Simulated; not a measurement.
Start of a relaxation of Si0.75Ge0.25 (zinc blende type, (001) cell of 16 atoms) strained to Ge (held in plane at the lattice of Ge; the alloy is one fixed pattern in a 16-atom cell, repeated, and so ordered):

```
CELL_PARAMETERS angstrom
      8.15530     0.00000     0.00000
      0.00000     8.15530     0.00000
      0.00000     0.00000     5.38150
ATOMIC_POSITIONS crystal
  Si 0.00000 0.00000 0.00000
  Si 0.00000 0.50000 0.00000
  Si 0.50000 0.00000 0.00000
  Si 0.50000 0.50000 0.00000
  Ge 0.25000 0.00000 0.25000
  Si 0.25000 0.50000 0.25000
  Si 0.75000 0.00000 0.25000
  Ge 0.75000 0.50000 0.25000
  Si 0.25000 0.25000 0.50000
  Si 0.25000 0.75000 0.50000
  Si 0.75000 0.25000 0.50000
  Ge 0.75000 0.75000 0.50000
  Ge 0.00000 0.25000 0.75000
  Si 0.00000 0.75000 0.75000
  Si 0.50000 0.25000 0.75000
  Si 0.50000 0.75000 0.75000
```

Method: PBE (plane waves to 420 eV, PAW). Scalar-relativistic, without spin–orbit coupling. Its k-point mesh 4×4×6, Fermi–Dirac width 0.01 eV.

Held fixed: cell quantities a, b, angles; free forces relaxed under 0.015 eV/Å.

Task: What does it relax into, and how much energy is released?

Result: The energy falls by 0.099 eV, and the end has space group P1.

```
CELL_PARAMETERS angstrom
      8.15530     0.00000     0.00000
      0.00000     8.15530     0.00000
      0.00000     0.00000     5.35515
ATOMIC_POSITIONS crystal
  Si 0.99806 0.99743 0.00148
  Si 0.00420 0.50258 0.00157
  Si 0.50182 0.00040 0.99534
  Si 0.49587 0.49961 0.99541
  Ge 0.25107 0.99956 0.25148
  Si 0.25119 0.50050 0.25147
  Si 0.74883 0.00249 0.24527
  Ge 0.74894 0.49738 0.24516
  Si 0.25368 0.25305 0.49851
  Si 0.25066 0.74703 0.50533
  Si 0.74629 0.24695 0.49777
  Ge 0.74941 0.75307 0.50480
  Ge 0.00063 0.25000 0.74852
  Si 0.00376 0.74998 0.75545
  Si 0.49931 0.25000 0.74781
  Si 0.49628 0.74999 0.75463
```
